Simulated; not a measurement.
The parent structure is LaAlO₃ (space group R-3c, No. 167; a = 5.412 Å, c = 13.193 Å (hexagonal axes)). Axes: x lies along a and z along c of the hexagonal cell.

Calculations: PBE, no spin-orbit coupling, earlier PAW set.

Before the change:

The band gap is 4.02 eV.

Now apply this change: the symmetric strain tensor [-0.0256 0.0122 0.0057; 0.0122 0.0003 -0.0106; 0.0057 -0.0106 0.0038], atoms relaxed at fixed cell.

Problem. Predict the new stress.

Solution. The stress (xx, yy, zz, yz, xz, xy; compression positive) amounts to (9.27, 1.76, 2.34, 2.72, -1.73, -3.04) GPa.

Problem. How does this affect the band gap?

Solution. The band gap falls by 0.14 eV (4.02 eV → 3.88 eV).

Whether these cells are dynamically stable was not tested.
